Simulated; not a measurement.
# N_O+V_O (metastable polar orthorhombic ZrO2 host)

The numbers are results of PBE, PAW (plane waves to 420 eV), not measurements. The supercell holds 96 host sites (2×2×2 repeats of a cell of 12 atoms), with a 2×2×2 shifted k-point sampling for the final energies. Sites at the start: the O(1) site; O(1) 2.74 Å away. Charged cells carry a point-charge image correction with potential alignment at far atoms. Dielectric constants: PBE linear response of the host. Finite-size and sampling errors can reach tenths of an eV here.  Spin–orbit coupling is left out. Each state is the lowest found from its start.

Formation energies E_f are given with the Fermi level at the valence-band maximum. Chemical conditions: Zr-rich (Δμ(O) = -5.09 eV, Δμ(N) = -3.46 eV, bounded by rock-salt ZrN; only phases computed here count, gases as isolated molecules at 0 K). Reference phases: N: N2 molecule in a box, O: O2 molecule in a box.

The name describes the start; the neighbours show where the atoms ended.

Charges with a result: +1, 0. Others weren't obtained, and one of them could lie lower, also by skipping a charge.

```
charge         moment (μB)  point group  largest move off a lattice site (Å)  neighbours of the last N atom of the defect at the end (Å)  image correction with alignment (eV)  E_f, Zr-rich (eV)
------  ------------------  -----------  -----------------------------------  ----------------------------------------------------------  ------------------------------------  -----------------
+1      not spin-polarised           C1                                 0.61  Zr 2.11, Zr 2.13, Zr 2.18, O 2.66, Zr 2.66, O 2.67, O 2.71                                 -0.01              -0.70
0†                     1.0            –                                 0.36           Zr 2.06, Zr 2.08, Zr 2.12, O 2.67, O 2.73, O 2.73                                  0.00               2.27
```

† Not settled in this cell, so no level is given: charge 0: carriers not clearly localised.

Point groups are those of the whole cell at tolerances of 0.03 and 0.1 Å ("near" where only the looser one holds); none is given for unsettled states.

Flagged in the runs: a host whose relaxation on this sampling wasn't shown to rest, a strain field that reaches the edge of the cell.

All states together cost about 110 core-minutes (a rough figure).
